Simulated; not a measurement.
The (100) surface of silicon, 2 pairs of surface atoms bonded, F on every dangling bond (bottom of the slab: built like the top, H on every dangling bond, free)

Method: HSE06, at the PBE geometry (plane waves to 420 eV, PAW).

Slab: 48 atoms, 15.3 Å thick at the start with caps and adatoms; k 2x2x1, smearing 0.025 eV, dipole-corrected; single point; on the structure that PBE left under its start's symmetry; no spin, no spin-orbit, no U. It is one candidate, not shown to be the stable structure of the face.

The gap of the slab on its k-mesh is 1.57 eV and the highest filled level below the top vacuum level is 7.11 eV. The cost is very roughly 26 core-minutes.
